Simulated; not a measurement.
```xyz
21
Lattice="3.9083 0.0000 0.0000 -1.9542 3.3847 0.0000 0.0000 0.0000 67.2401" Properties=species:S:1:pos:R:3 pbc="T T T"
Ca     0.0000     0.0000     0.0038
Ca     0.0000     4.5130     3.2053
Ca     0.0000     2.2565     6.3976
Ca     0.0000     0.0000     9.5976
Ca     0.0000     2.2565    12.8059
Ca     0.0000     0.0000    16.0145
Ca     0.0000     2.2565    19.2154
Ca     0.0000     4.5130    22.4172
Ca     0.0000     2.2565    25.6187
Ca     0.0000     0.0000    28.8109
Ca     0.0000     4.5130    32.0109
Ca     0.0000     0.0000    35.2192
Ca     0.0000     4.5130    38.4279
Ca     0.0000     0.0000    41.6287
Ca     0.0000     2.2565    44.8305
Ca     0.0000     0.0000    48.0320
Ca     0.0000     4.5130    51.2243
Ca     0.0000     2.2565    54.4243
Ca     0.0000     4.5130    57.6326
Ca     0.0000     2.2565    60.8412
Ca     0.0000     4.5130    64.0421
```

Computed with PBE (plane waves to 420 eV, PAW). Scalar-relativistic, without spin–orbit coupling. Its k-point mesh 27×27×2, Fermi–Dirac width 0.1 eV.

**Question.** Which polytype is this, and how does it compare with the cubic form?

**Answer.** Ca 21R (hcchhhc), stacking ACBABABCBACACABACBCBC, hexagonality 57 %, space group R3m (a stacking that need not occur in nature); +4 meV/atom against 3C, layer spacing over a = 0.8192 (ideal 0.8165).
